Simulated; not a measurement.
Starting structure for O on the 1x1 (0001) surface of hexagonal WC (cut with top plane W), one in a 2x2 cell, started at the site 'bridge W-W (span 2.9 Å)'.

Host crystal: hexagonal WC, a metal or without a clear band gap (PBE).

```xyz
29
Lattice="5.8441 0.0000 0.0000 -2.9221 5.0611 0.0000 0.0000 0.0000 28.0000" Properties=species:S:1:pos:R:3 pbc="T T T"
W      0.0000     0.0000     9.7753
W     -1.4610     2.5306     9.7753
W      2.9221     0.0000     9.7753
W      1.4610     2.5306     9.7753
C      1.4610     0.8435    11.1335
C      0.0000     3.3741    11.1335
C      4.3831     0.8435    11.1335
C      2.9221     3.3741    11.1335
W      0.0000     0.0000    12.5749
W     -1.4610     2.5306    12.5749
W      2.9221     0.0000    12.5749
W      1.4610     2.5306    12.5749
C      1.4610     0.8435    14.0000
C      0.0000     3.3741    14.0000
C      4.3831     0.8435    14.0000
C      2.9221     3.3741    14.0000
W      0.0000     0.0000    15.4251
W     -1.4610     2.5306    15.4251
W      2.9221     0.0000    15.4251
W      1.4610     2.5306    15.4251
C      1.4610     0.8435    16.8665
C      0.0000     3.3741    16.8665
C      4.3831     0.8435    16.8665
C      2.9221     3.3741    16.8665
W      0.0000     0.0000    18.2247
W     -1.4610     2.5306    18.2247
W      2.9221     0.0000    18.2247
W      1.4610     2.5306    18.2247
O      2.1915     1.2653    20.0447
```

Level of theory: PBE (plane waves to 420 eV, PAW).

Model: 29-atom slab, 8.4 Å thick at the start under the adsorbate (thin: gaps and levels are the slab's own), 6x6x1 mesh, Fermi-Dirac 0.1 eV, dipole correction, 12 atoms held, the rest relaxed; start symmetry kept, larger cells not searched; no spin, no spin-orbit, no U, no dispersion correction. Held atoms (counted from 1): 1, 2, 3, 4, 5, 6, 7, 8, 9, 10, 11, 12.

Problem. Which atoms move most when this structure relaxes, how far, and what energy is gained?

Solution. the energy falls by 2.53 eV. At the end it is bonded to 3 W. In PBE it is, or lies within 0.03 eV of, the lowest of the starts that converged. Moves over a fifth of the largest (Å, atoms counted from 1):

| atom | Δx | Δy | Δz |
|---|---|---|---|
| O29 | -0.73 | -0.42 | -0.60 |

Path of the relaxation:

| step | E − E_final (eV) | largest force component (eV/Å) |
|---|---|---|
| 1 | 2.528 | 4.840 |
| 2 | 1.397 | 3.322 |
| 3 | 0.898 | 0.915 |
| 4 | 0.622 | 1.117 |
| 6 | 0.076 | 0.643 |
| 7 | 0.005 | 0.287 |
| 8 | 0.000 | 0.015 |
| 9 | 0.000 | 0.015 |
